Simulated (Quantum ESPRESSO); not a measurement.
Worked example: self-consistent single point of Ba2H3I (P-3m1, 6 atoms in the cell) in Quantum ESPRESSO.

Level of theory: PBEsol, PseudoDojo standard norm-conserving (PBESOL) pseudopotentials (plane waves; Quantum ESPRESSO).

```
Ba2H3I
1.0
    4.44567     0.00000     0.00000
   -2.22284     3.85006     0.00000
    0.00000     0.00000     7.95716
Ba H I
2 3 1
Direct
  0.66667   0.33333   0.68472
  0.33333   0.66667   0.31528
  0.66667   0.33333   0.35610
  0.33333   0.66667   0.64390
  0.00000   0.00000   0.50000
  0.00000   0.00000   0.00000
```

Reference input (self-consistent single point, DFT, PBEsol, plane waves, PseudoDojo standard norm-conserving (PBESOL) pseudopotentials): ecutwfc = 75 Ry; occupations = fixed; potentials = {Ba: Ba.upf, H: H.upf, I: I.upf}; K_POINTS = automatic 6 6 3 0 0 0; nbnd = 17; conv_thr = 1e-08 Ry; mixing_beta = 0.7. This run's input differs from it in these lines:

```diff
@@ -35,4 +35,3 @@
 I     0.000000000    0.000000000    0.000000000
-K_POINTS {automatic}
-6 6 3  0 0 0
+K_POINTS {gamma}
```

Log, with long lists cut:

```
     Self-consistent Calculation

     iteration #  1     ecut=    75.00 Ry     beta= 0.70

     total energy              =    -141.33494340 Ry
     estimated scf accuracy    <       0.45437227 Ry

     iteration #  2     ecut=    75.00 Ry     beta= 0.70

     total energy              =    -141.41542975 Ry
     estimated scf accuracy    <       0.12909318 Ry

     iteration #  3     ecut=    75.00 Ry     beta= 0.70

     total energy              =    -141.46163225 Ry
     estimated scf accuracy    <       0.02841283 Ry

   [... 5 blocks of this kind left out ...]

     iteration #  9     ecut=    75.00 Ry     beta= 0.70

     total energy              =    -141.46792778 Ry
     estimated scf accuracy    <       0.00000006 Ry

     iteration # 10     ecut=    75.00 Ry     beta= 0.70
     End of self-consistent calculation

     highest occupied, lowest unoccupied level (ev):     6.8520    9.1535

!    total energy              =    -141.46792781 Ry
     estimated scf accuracy    <          1.6E-09 Ry

     convergence has been achieved in  10 iterations

     Forces acting on atoms (cartesian axes, Ry/au):

     atom    1 type  1   force =     0.00000000   -0.00000000   -0.03263508
     atom    2 type  1   force =     0.00000000    0.00000000    0.03263508
     atom    3 type  2   force =     0.00000000    0.00000000   -0.03023977
     atom    4 type  2   force =     0.00000000    0.00000000    0.03023977
     atom    5 type  2   force =     0.00000000    0.00000000    0.00000000
     atom    6 type  3   force =     0.00000000    0.00000000    0.00000000

     Total force =     0.062920     Total SCF correction =     0.000040

          total   stress  (Ry/bohr**3)                   (kbar)     P=       84.90
   0.00093542  -0.00000000  -0.00000000          137.61       -0.00       -0.00
  -0.00000000   0.00093542  -0.00000000           -0.00      137.61       -0.00
  -0.00000000  -0.00000000  -0.00013947           -0.00       -0.00      -20.52

   JOB DONE.
```

The run converged in 10 iterations. Against the reference run the free energy goes up by 681 meV/atom, the pressure goes from -0.39 to 8.49 GPa, the largest force goes from 0.031 to 0.839 eV/Å and the gap on the mesh goes from 2.225 to 2.302 eV.

The starting cell comes from a database of computed structures (which also holds hypothetical and non-ambient phases and stackings), without a prior relaxation at this level. Its lattice was rescaled by a random factor within 2.5 % of one. Spin-orbit coupling is off. The pressure of about 8 GPa and the large forces come from sampling Γ alone: on the 6 6 3 mesh the same cell has a pressure of only -0.39 GPa, so it lies near its equilibrium volume at this level. Another mesh or the band path of this cell gives a smaller gap, so this value is not converged in the mesh.
